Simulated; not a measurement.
Take MoP (space group P-6m2, No. 187; a = 3.2076 Å, c = 3.1727 Å; relaxed with 0.1 eV smearing) as the base. Axes: x lies along a and z along c of the hexagonal cell.

Structures relaxed with PBEsol, PAW, 420 eV (without spin-orbit coupling).

Base:

Simulated powder pattern, Cu Kα1, λ = 1.54056 Å (kinematic, ideal powder, no thermal factors, no anomalous dispersion; the 10 strongest lines at most, above 2 %, up to 2θ = 90°):

```csv
2θ (°),I/Imax (%),hkl
28.10,18,(001)
32.20,65,(100)
43.25,100,(101)
57.41,26,(110)
58.10,8.2,(002)
65.12,9.9,(111)
67.37,7.3,(200)
68.00,14,(102)
74.52,19,(201)
86.15,17,(112)
```

After one change:

Simulated powder pattern, Cu Kα1, λ = 1.54056 Å (kinematic, ideal powder, no thermal factors, no anomalous dispersion; the 10 strongest lines at most, above 2 %, up to 2θ = 90°):

```
2θ (°)  I/Imax (%)
------  ----------
27.85           19
32.65           63
43.43          100
57.53          8.6
58.27           25
65.79          9.7
67.74           14
68.41          7.0
75.40           19
86.40           17
```

### Question
Which of these changes matches the shifts?
A. isotropic strain +1.00 %
B. biaxial strain −1.35 %, plane normal [001], relaxed out of plane
C. isotropic strain +5.96 %
D. isotropic strain −2.19 %

### Answer
B, biaxial strain −1.35 %, plane normal [001], relaxed out of plane. Its volume per atom is 13.88 Å³ against 14.13 Å³, and its space group is P-6m2 (No. 187).

Stability against distortions was not tested. All final runs are without spin polarisation.
